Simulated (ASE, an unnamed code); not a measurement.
A thermal frame of TiCo (CsCl type), cell Ti27Co27, started from the crystal [in the CHGNet run: it stayed crystalline; mean temperature 295 K (target 300 K); density 6.59 g/cm³], from MD with the machine-learned potential CHGNet 0.3.0 in ASE at 300 K. DFT level: PBE (plane waves, PAW; the unnamed code).

```yaml
plane_wave_cutoff: 420 eV
k-points: one point, (1/4, 1/4, 1/4)
Fermi-Dirac width: 0.086 eV
spin: not polarised; no spin-orbit coupling
```

A check of the k-sampling: on the last frame of the same run a denser mesh moved the PBE forces by 0.045 eV/Å rms, the static pressure by 0.04 GPa and the free energy by -4 meV/atom. CHGNet's forces on these frames are only 0.53 times the DFT ones, so the atoms are displaced more than DFT's own dynamics would at this temperature.

```
CELL_PARAMETERS angstrom
      8.99153     0.00000     0.00000
      0.00000     8.99153     0.00000
      0.00000     0.00000     8.99153
ATOMIC_POSITIONS crystal
  Ti 0.00266 0.00927 0.01508
  Co 0.16384 0.18352 0.17310
  Ti 0.00917 0.99623 0.35575
  Co 0.19625 0.14806 0.51364
  Ti 0.01519 0.99616 0.69252
  Co 0.16604 0.14761 0.82393
  Ti 0.03127 0.32824 0.00832
  Co 0.16674 0.50501 0.17415
  Ti 0.00977 0.32568 0.35424
  Co 0.18280 0.51888 0.49569
  Ti 0.99130 0.33340 0.67170
  Co 0.14578 0.51168 0.82977
  Ti 0.99112 0.67150 0.98449
  Co 0.15380 0.82419 0.17804
  Ti 0.00296 0.64503 0.34007
  Co 0.19189 0.82329 0.52928
  Ti 0.00032 0.67981 0.65387
  Co 0.16600 0.82819 0.83370
  Ti 0.32700 0.99425 0.99506
  Co 0.48694 0.17210 0.14514
  Ti 0.34779 0.01986 0.31918
  Co 0.49363 0.15792 0.51797
  Ti 0.34564 0.99997 0.67217
  Co 0.49759 0.14495 0.83541
  Ti 0.35087 0.34412 0.00206
  Co 0.50709 0.49293 0.18633
  Ti 0.34294 0.35223 0.34500
  Co 0.50936 0.52346 0.48481
  Ti 0.31045 0.33261 0.66583
  Co 0.51718 0.50352 0.85624
  Ti 0.33993 0.66499 0.01185
  Co 0.49111 0.85512 0.15193
  Ti 0.34232 0.69531 0.33542
  Co 0.52560 0.83080 0.50242
  Ti 0.34134 0.65277 0.67874
  Co 0.51857 0.83618 0.86678
  Ti 0.67004 0.99971 0.02900
  Co 0.82422 0.18552 0.16532
  Ti 0.68335 0.00653 0.34782
  Co 0.82763 0.15091 0.49750
  Ti 0.67307 0.00867 0.68819
  Co 0.83704 0.15898 0.83936
  Ti 0.67172 0.33362 0.01830
  Co 0.83580 0.48772 0.17199
  Ti 0.66687 0.32854 0.34714
  Co 0.81422 0.49800 0.48024
  Ti 0.65284 0.33868 0.68636
  Co 0.82699 0.47668 0.82850
  Ti 0.67937 0.67422 0.01912
  Co 0.86832 0.83823 0.18994
  Ti 0.66597 0.67296 0.33099
  Co 0.82424 0.84361 0.54449
  Ti 0.66434 0.66865 0.66078
  Co 0.82055 0.83053 0.83660
```

Forces from the machine-learned potential CHGNet 0.3.0 on some atoms (eV/Å):

| atom | Fx Fy Fz |
|---|---|
| Co6 | 0.320 0.619 0.342 |
| Co26 | -0.064 0.071 -0.179 |
| Ti33 | -0.268 -0.235 0.269 |
| Co34 | -0.447 0.267 -0.120 |
| Ti47 | -0.135 -0.143 -0.387 |
| Co48 | 0.217 0.282 0.184 |

Give the DFT forces on the same atoms (eV/Å), the static pressure (no kinetic part).


| atom | Fx Fy Fz |
|---|---|
| Co6 | 0.341 0.699 0.631 |
| Co26 | 0.010 0.228 -0.627 |
| Ti33 | -0.271 -0.670 0.204 |
| Co34 | -0.982 0.497 -0.023 |
| Ti47 | -0.108 -0.184 -0.699 |
| Co48 | 0.375 0.680 0.535 |
- static pressure (no kinetic part): -1.08 GPa
